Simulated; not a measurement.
## What uniaxial strain ε_zz = +2.00 % does to HgF2

Start from HgF$_{2}$ in the fluorite structure (space group Fm-3m, No. 225; a = 5.539 Å). Axes: x, y, z lie along the cube axes.

Perturbation: uniaxial strain ε_zz = +2.00 %, all other strain components held at zero; the atoms relax in the strained cell.

All numbers come from PBEsol, no spin-orbit coupling. k-mesh 10×10×10 (Γ-centred); smearing 0.05 eV (Fermi–Dirac).

The volume per atom goes up by 0.28 Å³, from 14.16 Å³ to 14.44 Å³ and the space group changes from Fm-3m (No. 225) to I4/mmm (No. 139). The shortest interatomic distance increases by 1.6 pm, from 239.8 pm to 241.4 pm and the energy goes up by 2.6 meV/atom. The pressure (mean of the normal stresses, compression positive) decreases by 1.92 GPa, from 0.01 GPa to -1.91 GPa and the band gap falls by 0.03 eV, from 0.80 eV to 0.77 eV. The gap character remains direct at Γ and the electron mass changes from 0.27 mₑ (at Γ) to 0.26 mₑ (at Γ). The valence-band top at Γ (three highest levels, from the VBM) changes from 0.00, 0.00, 0.00 eV to 0.00, -0.04, -0.04 eV and the stress (xx, yy, zz, yz, xz, xy; compression positive) amounts to (-1.41, -1.41, -2.92, 0.00, 0.00, 0.00) GPa.

Cost of the whole job for the changed cell (relaxation, final SCF and bands): roughly 10 core-seconds.

With Hg present, leaving out spin-orbit coupling can change the band edges. Masses are band curvatures over ±0.01 Å⁻¹ around the edge. Stability against distortions was not tested. Labels are those of the standard path for the cell's own space group.
